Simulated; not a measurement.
Start of a relaxation of alpha cristobalite (0 0 1) on rock-salt SrO (0 0 1) (film strained to the substrate, faces as cut), prepared with a machine-learned potential:

```
CELL_PARAMETERS angstrom
      5.19525     0.00000     0.03895
      0.00000     5.19525    -0.01392
     -2.15402     1.86536    31.85196
ATOMIC_POSITIONS crystal
  O  0.61465 0.96481 0.12501
  O  0.11663 0.46434 0.12679
  O  0.08847 0.99141 0.04695
  O  0.59370 0.49122 0.04679
  O  0.67138 0.91072 0.28766
  O  0.17025 0.40949 0.28792
  O  0.14197 0.93689 0.20772
  O  0.64203 0.43714 0.20781
  O  0.74537 0.86010 0.44770
  O  0.22876 0.34360 0.44775
  O  0.20586 0.87999 0.36953
  O  0.70105 0.38414 0.37048
  Sr 0.11448 0.96510 0.12476
  Sr 0.61576 0.46488 0.12482
  Sr 0.58866 0.99208 0.04439
  Sr 0.09280 0.49465 0.04072
  Sr 0.17185 0.90920 0.28915
  Sr 0.67077 0.41012 0.28931
  Sr 0.64157 0.93748 0.20663
  Sr 0.14169 0.43718 0.20697
  Sr 0.24558 0.84942 0.45377
  Sr 0.73087 0.35911 0.45326
  Sr 0.70600 0.88369 0.37125
  Sr 0.20144 0.38008 0.37123
  Si 0.59194 0.06582 0.66466
  Si 0.22907 0.67161 0.56269
  Si 0.07019 0.15356 0.61001
  Si 0.69068 0.54772 0.71903
  O  0.66949 0.26088 0.70104
  O  0.78247 0.11241 0.62602
  O  0.08458 0.44449 0.58780
  O  0.29325 0.12192 0.64765
  O  0.43090 0.65396 0.52946
  O  0.61570 0.76595 0.68162
  O  0.98747 0.59227 0.73592
  O  0.11822 0.94445 0.57492
  Si 0.66984 0.00132 0.88275
  Si 0.21048 0.60972 0.77350
  Si 0.15183 0.09145 0.82799
  Si 0.86145 0.48417 0.92990
  O  0.74491 0.20896 0.91830
  O  0.86681 0.03462 0.84539
  O  0.16165 0.39081 0.81070
  O  0.37157 0.04745 0.86655
  O  0.49473 0.56588 0.75648
  O  0.69563 0.70891 0.90447
  O  0.09784 0.52227 0.96048
  O  0.20229 0.89610 0.79162
```

The numbers are results of PBE (plane waves to 420 eV, PAW), not measurements. No spin–orbit coupling; the runs are not spin-polarised. Its k-point mesh 5×5×1, Fermi–Dirac width 0.05 eV.

Held fixed: cell quantities a, b, gamma; free forces relaxed under 0.04 eV/Å.

Q: What does it relax into, and how much energy is released?

A: The energy falls by 6.437 eV, and the end has space group P1.

```
CELL_PARAMETERS angstrom
      5.19536     0.00021    -0.01931
     -0.00012     5.19501     0.05212
     -2.48828     2.26205    28.80094
ATOMIC_POSITIONS crystal
  O  0.77814 0.94342 0.11015
  O  0.28067 0.44240 0.11156
  O  0.23214 0.98288 0.02877
  O  0.73372 0.49240 0.01252
  O  0.87163 0.85326 0.29368
  O  0.36936 0.35494 0.29033
  O  0.32603 0.89738 0.20369
  O  0.82498 0.39906 0.20033
  O  0.96818 0.75982 0.48155
  O  0.45048 0.26944 0.46526
  O  0.41603 0.80993 0.38246
  O  0.91495 0.30888 0.38388
  Sr 0.27998 0.94270 0.11114
  Sr 0.78281 0.44217 0.11271
  Sr 0.73566 0.98783 0.02037
  Sr 0.24237 0.48965 0.01426
  Sr 0.37105 0.85390 0.29242
  Sr 0.87060 0.35399 0.29220
  Sr 0.82540 0.89834 0.20182
  Sr 0.32568 0.39841 0.20159
  Sr 0.47502 0.76267 0.47974
  Sr 0.96211 0.26442 0.47368
  Sr 0.91703 0.81011 0.38131
  Sr 0.41578 0.30962 0.38289
  Si 0.38093 0.14036 0.65349
  Si 0.02603 0.73171 0.54051
  Si 0.84739 0.20519 0.59049
  Si 0.47525 0.60942 0.71601
  O  0.43221 0.33309 0.69442
  O  0.57951 0.20106 0.61405
  O  0.86353 0.46656 0.55483
  O  0.08547 0.18327 0.63046
  O  0.32250 0.73034 0.55519
  O  0.41419 0.84350 0.67568
  O  0.77578 0.62491 0.73672
  O  0.85642 0.97858 0.55468
  Si 0.50371 0.04700 0.90360
  Si 0.00627 0.64263 0.77807
  Si 0.97433 0.11171 0.84059
  Si 0.73246 0.52056 0.95355
  O  0.54866 0.27366 0.93940
  O  0.70184 0.06882 0.86362
  O  0.98544 0.40853 0.81840
  O  0.21224 0.05117 0.88006
  O  0.28612 0.62721 0.75737
  O  0.55553 0.78565 0.93926
  O  0.01418 0.52206 0.93884
  O  0.98483 0.91888 0.79970
```
